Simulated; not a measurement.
**H on the unreconstructed (001) surface of TiAl3 (top plane 2 Al), one in a 2x2 cell, started at the site 'bridge Al-Al (span 2.7 Å)'**

These are PBE (plane waves to 420 eV, PAW) values and carry that method's errors.

Model: 41-atom slab, 8.4 Å thick at the start under the adsorbate (thin: gaps and levels are the slab's own), 4x4x1 mesh, Fermi-Dirac 0.1 eV, dipole correction, 16 atoms held, the rest relaxed; symmetry of the start imposed; no spin, no spin-orbit, no U, no dispersion correction.

- adsorption energy against ½ H2(g) = 0.034 eV
- work function of the top face = 4.28 eV
- change of the work function = 0.021 eV
- shift of the top vacuum level against the same slab when clean = 0.027 eV
- energy released by relaxation = 0.51 eV
- height of the binding atom over the top host atoms = 1.216 Å
- nearest host atoms of the binding atom = Al at 1.79 Å, Al at 1.79 Å, Al at 3.22 Å
- host atoms bonded to the adsorbate at the end = 2 Al
- largest move of a host atom = 0.09 Å
- cost = very roughly 5 core-minutes

Negative values mean binding.
